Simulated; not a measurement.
Defect migration in wurtzite BeO: interstitial Li, charge state +1. These are PBE, PAW (plane waves to 420 eV) values and carry that method's errors.

72-site cell at the relaxed PBE lattice, the Γ point alone, smearing 0.01 eV, spin-restricted, no finite-size correction. Static, classical nuclei. The charge state is imposed; whether it is stable for some Fermi level was not computed. Sites that were not tried may lie lower.

Barriers: single points on a 2×2×2 k-point mesh shifted by half a step along c at the bands' geometries.

The step: Li moves alone to another site. Atoms about the jump, Cartesian Å from the middle of the jump, before and after:

```
atom     x0     y0     z0     x1     y1     z1
----  -----  -----  -----  -----  -----  -----
Li1    0.00   0.00   1.10   0.00   0.00  -1.10
O2    -1.34   0.77  -0.24  -1.36   0.78  -0.26
O3     1.34   0.77  -0.24   1.36   0.78  -0.26
O4     0.00  -1.55  -0.24   0.00  -1.57  -0.26
Be5    0.00   1.69   0.17   0.00   1.63   0.34
Be6   -1.46  -0.85   0.17  -1.41  -0.82   0.34
Be7    1.46  -0.84   0.17   1.41  -0.82   0.34
O8     0.00   1.57   1.94   0.00   1.57   1.96
O9    -1.36  -0.78   1.94  -1.36  -0.79   1.96
O10    1.36  -0.78   1.94   1.36  -0.79   1.96
Be11  -1.36   0.78  -1.95  -1.46   0.84  -2.03
Be12   1.36   0.78  -1.95   1.46   0.84  -2.03
Be13   0.00  -1.57  -1.95   0.00  -1.69  -2.03
O14    1.36  -0.78  -2.45   1.34  -0.77  -2.45
O15    0.00   1.57  -2.45   0.00   1.55  -2.45
O16   -1.36  -0.78  -2.45  -1.34  -0.77  -2.45
Be17  -1.41   0.82   2.54  -1.36   0.79   2.48
Be18   1.41   0.82   2.54   1.36   0.79   2.48
Be19   0.00  -1.63   2.54   0.00  -1.57   2.48
Be20  -2.72   1.57   0.28  -2.72   1.57   0.28
Be21   2.72   1.57   0.28   2.72   1.57   0.28
Be22   0.00  -3.14   0.28   0.00  -3.14   0.28
O23    0.00   3.17  -0.29   0.00   3.14  -0.25
O24    2.75  -1.59  -0.29   2.72  -1.57  -0.25
O25   -2.75  -1.59  -0.29  -2.72  -1.57  -0.25
O26   -2.72   1.57   1.95  -2.71   1.56   1.94
O27    2.72   1.57   1.95   2.71   1.56   1.94
O28    0.00  -3.14   1.95   0.00  -3.13   1.94
Be29   0.00   3.15  -1.97   0.00   3.14  -1.92
Be30  -2.73  -1.57  -1.97  -2.72  -1.57  -1.92
Be31   2.73  -1.57  -1.97   2.72  -1.57  -1.92
O32   -2.71   1.57  -2.45  -2.75   1.59  -2.49
O33    2.71   1.57  -2.45   2.75   1.59  -2.49
O34    0.00  -3.13  -2.45   0.00  -3.17  -2.49
```

Task: Predict the transition state.

Result: 
| atom | x | y | z |
|---|---|---|---|
| Li1 | 0.00 | 0.00 | -0.01 |
| O2 | -1.40 | 0.82 | -0.26 |
| O3 | 1.40 | 0.80 | -0.26 |
| O4 | -0.01 | -1.62 | -0.26 |
| Be5 | -0.02 | 1.80 | 0.34 |
| Be6 | -1.55 | -0.91 | 0.34 |
| Be7 | 1.56 | -0.88 | 0.34 |
| O8 | 0.00 | 1.58 | 1.93 |
| O9 | -1.37 | -0.79 | 1.93 |
| O10 | 1.36 | -0.79 | 1.93 |
| Be11 | -1.38 | 0.80 | -1.97 |
| Be12 | 1.38 | 0.80 | -1.97 |
| Be13 | -0.01 | -1.59 | -1.97 |
| O14 | 1.35 | -0.78 | -2.45 |
| O15 | 0.00 | 1.57 | -2.46 |
| O16 | -1.36 | -0.78 | -2.46 |
| Be17 | -1.38 | 0.79 | 2.48 |
| Be18 | 1.37 | 0.80 | 2.48 |
| Be19 | 0.00 | -1.59 | 2.48 |
| Be20 | -2.74 | 1.58 | 0.28 |
| Be21 | 2.74 | 1.58 | 0.28 |
| Be22 | 0.00 | -3.16 | 0.28 |
| O23 | 0.00 | 3.19 | -0.28 |
| O24 | 2.76 | -1.59 | -0.28 |
| O25 | -2.77 | -1.59 | -0.28 |
| O26 | -2.72 | 1.57 | 1.94 |
| O27 | 2.71 | 1.57 | 1.94 |
| O28 | 0.00 | -3.13 | 1.94 |
| Be29 | 0.00 | 3.14 | -1.97 |
| Be30 | -2.72 | -1.57 | -1.97 |
| Be31 | 2.72 | -1.57 | -1.97 |
| O32 | -2.72 | 1.57 | -2.47 |
| O33 | 2.71 | 1.57 | -2.47 |
| O34 | 0.00 | -3.14 | -2.47 |
It lies 1.52 eV above the start and 1.52 eV above the end. The saddle point's order was not checked, and it lies on a symmetry element of the cell, where a band can be held.
